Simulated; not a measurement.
The parent structure is BeS (space group P6_422, No. 181; a = 3.424 Å, c = 7.746 Å; a hypothetical phase, not in the database extracts checked).

Computed with PBEsol (PAW, no spin-orbit coupling).

Before the change:

Gap between the host's bands: 2.48 eV
Gap character: indirect, Γ → M

Perturbation: electron doping at 7.0×10^21 cm⁻³ (0.550 per cell), with a uniform compensating background at fixed cell and a 300 K Fermi–Dirac width.

Estimate the effect on the Fermi level from band edge, gap between the host's bands and gap character.

The Fermi level relative to the doped band's edge (positive inside the band; to 0.05 eV) comes out as +0.75 eV; the gap between the host's bands shrinks by 0.049 eV to 2.44 eV; the gap character is still indirect, Γ → M.

Carriers are added with a uniform compensating background; total energy and stress of such cells depend on the potential's zero and are not compared; many-body gap narrowing is missing at this level. Whether these cells are dynamically stable was not tested. The base started in P3_121 and relaxed to P6_422 at this level.
